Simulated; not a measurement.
Here is the system:

End structure of a constructed model of the (0001) surface of wurtzite AlN, Al-terminated, 2x2 N adatom at H3 (bottom of the slab: 3 H on 4 bottom sites):

```xyz
44
Lattice="6.2605 0.0000 0.0000 -3.1303 5.4218 0.0000 0.0000 0.0000 29.0000" Properties=species:S:1:pos:R:3 pbc="T T T"
N      1.5667     0.9027     9.2996
N      4.6936     0.9027     9.2998
N     -0.0001     3.6165     9.2998
N      3.1302     3.6146     9.2970
Al     0.0000     1.8073     9.9023
Al     3.1301     1.8833     9.8726
Al    -1.6311     4.4802     9.8726
Al     1.6309     4.4801     9.8708
N      0.0000     1.8073    11.7825
N      3.1303     1.8073    11.7825
N     -1.5651     4.5181    11.7825
N      1.5651     4.5181    11.7825
Al     1.5651     0.9036    12.3770
Al     4.6954     0.9036    12.3770
Al     0.0000     3.6145    12.3770
Al     3.1303     3.6145    12.3770
N      1.5623     0.9053    14.2583
N      4.6978     0.9103    14.2804
N     -0.0045     3.6091    14.2804
N      3.1344     3.6121    14.2816
Al     0.0166     1.7977    14.9086
Al     3.1134     1.7980    14.9017
Al    -1.5655     4.5374    14.9017
Al     1.5651     4.5182    14.8790
N      0.0302     1.7898    16.8048
N      3.0991     1.7894    16.8008
N     -1.5652     4.5541    16.8008
N      1.5642     4.5187    16.7681
Al     1.5651     0.9036    17.6249
Al     4.6943     0.9265    17.3497
Al    -0.0203     3.6040    17.3497
Al     3.1495     3.6034    17.3477
N      1.5646     0.9040    19.6984
N      4.6946     0.8731    19.2135
N      0.0261     3.6305    19.2135
N      3.1036     3.6299    19.2119
Al    -0.2047     1.9254    20.0921
Al     3.3335     1.9253    20.0921
Al    -1.5657     4.2831    20.0921
Al     1.5651     4.5182    19.4263
H      1.5560     0.9089     8.2714
H      4.7044     0.9090     8.2715
H     -0.0002     3.6040     8.2715
N     -1.5661     2.7114    21.1571
```

Slab: 44 atoms, 12.6 Å thick at the start with caps and adatoms (thin: gaps and levels are the slab's own); k 4x4x1, smearing 0.025 eV, dipole-corrected; 8 atoms held, the rest relaxed; symmetry of the start imposed; no spin, no spin-orbit, no U. It is one candidate, not shown to be the stable structure of the face.

Question: Give the gap of the slab on its k-mesh at the level the program with PBE.

Answer: 0.67 eV

Question: Estimate the highest filled level below the top vacuum level that PBE returns for this input.

Answer: 5.64 eV
